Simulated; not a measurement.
Consider this model of amorphous Ti$_{20}$O$_{42}$Ge.

```
Ti20GeO42
1.0
    8.93549     0.27178     0.03830
    0.27178     9.83622    -0.21654
    0.03830    -0.21654     8.87780
Ti O Ge
20 42 1
Direct
  0.33093   0.08913   0.10081
  0.98711   0.21731   0.06810
  0.12051   0.29079   0.49215
  0.48317   0.42082   0.42890
  0.98901   0.53274   0.87869
  0.70630   0.02356   0.18353
  0.80246   0.52043   0.42911
  0.61052   0.35302   0.10508
  0.00744   0.85689   0.03473
  0.11974   0.79015   0.66948
  0.86066   0.03911   0.79380
  0.32004   0.37267   0.82587
  0.67332   0.35000   0.72210
  0.57937   0.69846   0.04584
  0.20654   0.41350   0.14502
  0.09927   0.97915   0.33828
  0.45535   0.11614   0.46037
  0.26838   0.70186   0.30310
  0.48475   0.92287   0.77264
  0.75989   0.86505   0.47694
  0.99612   0.16205   0.87613
  0.32962   0.29270   0.44574
  0.89523   0.95376   0.29950
  0.59331   0.80624   0.58307
  0.07306   0.89482   0.84702
  0.38105   0.96513   0.95474
  0.95773   0.41388   0.48517
  0.27998   0.24868   0.99872
  0.15976   0.55817   0.28117
  0.93173   0.68850   0.99135
  0.22866   0.50755   0.94096
  0.53247   0.13985   0.15388
  0.66438   0.52851   0.58346
  0.78640   0.22766   0.12623
  0.17493   0.32794   0.69809
  0.43183   0.47876   0.69210
  0.32536   0.03133   0.31501
  0.10867   0.05488   0.13067
  0.05887   0.62806   0.70398
  0.41308   0.61072   0.45147
  0.16176   0.82703   0.45767
  0.84668   0.98443   0.01092
  0.67245   0.42332   0.31363
  0.65871   0.52578   0.05860
  0.82034   0.69913   0.39064
  0.00771   0.40649   0.04067
  0.40541   0.05038   0.63324
  0.55323   0.71991   0.84174
  0.65537   0.99287   0.81159
  0.57985   0.27640   0.53220
  0.55142   0.32053   0.89274
  0.32514   0.77424   0.69834
  0.82874   0.45283   0.80295
  0.15019   0.81570   0.17979
  0.11794   0.28921   0.25501
  0.07091   0.11737   0.48738
  0.78220   0.19126   0.70399
  0.41056   0.68832   0.15175
  0.89779   0.90495   0.62374
  0.42320   0.40131   0.20764
  0.63969   0.01894   0.40117
  0.64539   0.85512   0.14417
  0.48960   0.65344   0.64690
```

Methods: PBE, scalar-relativistic without spin-orbit coupling; r2SCAN, scalar-relativistic without spin-orbit coupling; HSE06, scalar-relativistic without spin-orbit coupling. Neutral PBE cell, which sets geometry, pressure and energy: sampling: a 2×2×2 Γ-centred mesh; Fermi-Dirac width 0.02 eV; no spin polarisation. Exact exchange is cut at the faces of this 9 Å cell, which leaves hybrid gaps a finite-size error.

Preparation: random packing, a CHGNet melt and quench, and a DFT relaxation. O atoms were pushed apart under 1.9 Å during the dynamics, to hinder bonds among them. The hot cell started wider than the set density and was brought back towards it in steps. It is the lowest in DFT energy of 2 quenches. It is a model cell: composition and starting density were chosen by hand, and all elements were melted together. No dispersion term was used. Its density started from a set value of 3.63 and ended at 3.63 g/cm³. The quench (nominally 300 K/ps over its main leg) was far faster than any real one, so the model tends to hold more defects than a real film. A cell of this size samples the disorder only roughly. The volume was held where the preparation left it and the shape relaxed.

Q: Give the pressure and the spacing of the highest filled and lowest empty levels.

A: 
| Property | Result |
|---|---|
| Pressure on a 2×2×2 Γ-centred mesh | 0.49 GPa |
| Largest force and stress component on that mesh (the relaxation ran on the zone centre alone) | 0.09 eV/Å and 0.5 GPa |
| Level gap on a 2×2×2 Γ-centred mesh (PBE) | 2.45 eV |
| Level gap at the zone centre (PBE) | 2.47 eV |
| Level gap at the zone centre (r2SCAN) | 2.78 eV |
| Level gap at the zone centre (HSE06) | 3.92 eV |
| Distance between the nearest levels spread over more than a fifth of the atoms or a third of the atoms of their main element (six at least) (PBE, zone centre) | 2.79 eV |

Q: At PBE and the zone centre, how localised are the states just below and above the Fermi level (participation number: the atoms over which a state spreads)?

A: The highest filled state is spread over 8.2 atoms' worth, largest on O57, with weights by element (charge in smoothed Voronoi cells) O 0.91, Ti 0.08, Ge 0.00. The lowest empty state is spread over 13.6 atoms' worth, largest on Ti8, with weights by element (charge in smoothed Voronoi cells) Ti 0.80, O 0.20, Ge 0.00.

At PBE the levels at the filled edge of the gap are localised (band-tail or defect states), and the nearest spread-out levels lie 2.8 eV apart at the zone centre.

Neighbours within Ti-Ti 3.12 Å, Ti-O 2.54 Å, Ti-Ge 2.88 Å, O-O 1.58 Å, O-Ge 2.23 Å, Ge-Ge 2.81 Å count as bonded. Two cations that share two anions don't count as bonded, nor two that share one unless they lie closer than Ti-Ti 3.04 Å, Ti-Ge 2.80 Å, Ge-Ge 2.57 Å.

Added carriers, by PBE, scalar-relativistic without spin-orbit coupling on the zone centre alone. Charged cells keep the cell fixed and stand in a uniform background, with no image correction, at a width of 0.01 eV; where the count is odd the moment is locked at 1 μB, unless the neutral cell bore moments. Each starts from the undistorted neutral geometry alone. PBE's self-interaction favours spread-out carriers, so it can miss traps that a hybrid finds.

Q: What happens at PBE when the cell takes an extra electron and the atoms relax?

A: Relaxation lowers the charged cell by 0.09 eV. The largest moves are O23 0.06 Å, O61 0.05 Å, O60 0.05 Å, O50 0.05 Å. The level that holds the added charge spreads over 13.2 atoms' worth, most on Ti8 (weight 0.16): about as spread out as the lowest empty level of the neutral cell, so this run finds no localised electron trap. No bond crosses its cut-off with a change of over 0.15 Å (metal-metal contacts aside). Made neutral again at that geometry, the cell lies +0.10 eV from the neutral start.

Q: What happens at PBE when the cell takes a hole and the atoms relax?

A: Relaxation lowers the charged cell by 0.36 eV. The largest moves are O57 0.17 Å, O50 0.16 Å, O49 0.15 Å, O21 0.14 Å. The level that was emptied spreads over 4.2 atoms' worth, most on O57 (weight 0.40): a localised (trapped) carrier, which neighbours of that atom can share. No bond crosses its cut-off with a change of over 0.15 Å (metal-metal contacts aside). Made neutral again at that geometry, the cell lies +0.72 eV from the neutral start.
